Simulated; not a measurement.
Terminations of the (111) surface of fcc Cu, measured from the surface 'clean 1x1'. Atoms come from or go to: Ag: fcc Ag, Al: fcc Al, Bi: rhombohedral Bi, Cu: fcc Cu, Mn: fcc-type Mn, layered antiferromagnet, Mo: bcc Mo, Ni: fcc Ni, ferromagnetic, Os: hcp Os, Pt: fcc Pt, Re: hcp Re, Ru: hcp Ru, Si: silicon. ΔE is the energy of forming the row's surface from that one (negative: more stable at these reservoirs); the vacuum level's shift is aligned on the shared bottom. No zero-point or thermal terms. These are constructed structures in small cells; real faces may alloy, dewet or reconstruct in larger ones, and not all known structures of the face are among them. Slabs of about 11 Å, Fermi-Dirac smearing of 0.1 eV. Bottom of the slabs: a bare face, its two planes held. Relaxed from the named starts with such symmetry as they have, on meshes of like density; energies extrapolated to zero smearing; spin only where a row says so; no spin-orbit coupling, no U. Brackets mark spin-polarised runs, whose order is one that fits the cell. A dash marks a value that is undefined for that row (no clear gap, or no work function of a gapped slab) or was not read reliably on its mesh.

Computed with PBE (plane waves to 420 eV, PAW).

```tsv
surface	atoms added per 1x1	ΔE per 1x1 (eV)	shift of the vacuum level (eV)	work function (eV)
a pseudomorphic layer of Pt in the host's stacking	+1 Pt	(withheld)	0.76	5.53
a layer of Ni in place of the third plane [spin start, no net moment]	-1 Cu, +1 Ni	0.00	-0.01	4.77
a pseudomorphic layer of Ag in the other hollow	+1 Ag	0.30	-0.08	4.74
(√3x√3)R30° surface alloy, Mn on one Cu site of the top plane [spin, 4.0 μB a cell]	-0.333 Cu, +0.333 Mn	0.12	-0.15	4.64
a pseudomorphic layer of Os in the other hollow	+1 Os	1.02	0.90	5.68
a pseudomorphic layer of Al in the host's stacking	+1 Al	-0.19	-0.82	3.97
(√3x√3)R30° layer of Si, one a cell, on the site that continues the host's stacking	+0.333 Si	(withheld)	0.05	4.85
(√3x√3)R30° surface alloy, Bi on one Cu site of the top plane (3 Bi–Cu bonds broke)	+0.333 Bi, -0.333 Cu	-0.25	-0.94	3.86
a pseudomorphic layer of Mo in the host's stacking	+1 Mo	1.10	0.76	5.56
a pseudomorphic layer of Re in the other hollow	+1 Re	(withheld)	0.82	5.61
a pseudomorphic layer of Ru in the other hollow	+1 Ru	0.86	0.70	5.49
a pseudomorphic layer of Si in the host's stacking	+1 Si	0.07	-0.47	4.33
```

Problem. Fill in the missing entries.

Solution. 
- a pseudomorphic layer of Pt in the host's stacking, ΔE per 1x1 (eV): -0.16
- (√3x√3)R30° layer of Si, one a cell, on the site that continues the host's stacking, ΔE per 1x1 (eV): 0.20
- a pseudomorphic layer of Re in the other hollow, ΔE per 1x1 (eV): 1.04
